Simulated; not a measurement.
# Pressure series in LaFeAsO

Base system: LaFeAsO (space group P4/nmm, No. 129; a = 3.9664 Å, c = 8.4764 Å; non-magnetic).

Cell and atoms are relaxed at each pressure.

Calculations: Kohn–Sham DFT with the PBEsol functional, run with PAW and 420 eV plane waves, no spin-orbit coupling.

```json
[
 {"pressure (GPa)": "-1", "volume per atom (Å³/atom)": "16.839"},
 {"pressure (GPa)": "0", "volume per atom (Å³/atom)": "16.669"},
 {"pressure (GPa)": "0.3", "volume per atom (Å³/atom)": "16.621"},
 {"pressure (GPa)": "0.7", "volume per atom (Å³/atom)": "16.555"},
 {"pressure (GPa)": "1.5", "volume per atom (Å³/atom)": "16.431"},
 {"pressure (GPa)": "3", "volume per atom (Å³/atom)": "16.210"},
 {"pressure (GPa)": "5", "volume per atom (Å³/atom)": "15.939"},
 {"pressure (GPa)": "7.5", "volume per atom (Å³/atom)": "?"},
 {"pressure (GPa)": "10", "volume per atom (Å³/atom)": "15.352"}
]
```

**Question.** Fit the third-order Birch–Murnaghan form P(V) = (3B₀/2)[(V₀/V)^(7/3) − (V₀/V)^(5/3)]·[1 + (3/4)(B₀′ − 4)((V₀/V)^(2/3) − 1)] (squares taken in P) to the rows shown and predict the withheld row.

**Answer.** Least squares on the printed values gives V₀ = 16.669 Å³/atom, B₀ = 101 GPa, B₀′ = 4.5; this predicts 15.631 Å³/atom, and the run gives 15.632 Å³/atom, in agreement.

Load acts through the strain it causes; cell and atoms are relaxed under it. No phonon test of stability was made. Competing high-pressure phases were not computed. Seeded moments were not kept for the base. No Hubbard U is applied and the magnetic state is the run's own (LaFeAsO not spin-polarised; LaFeAsO non-magnetic); other magnetic orders, which need larger cells, were not tried and can change the gap. The base started in P2_1/c and relaxed to P4/nmm at this level. All final runs are without spin polarisation.
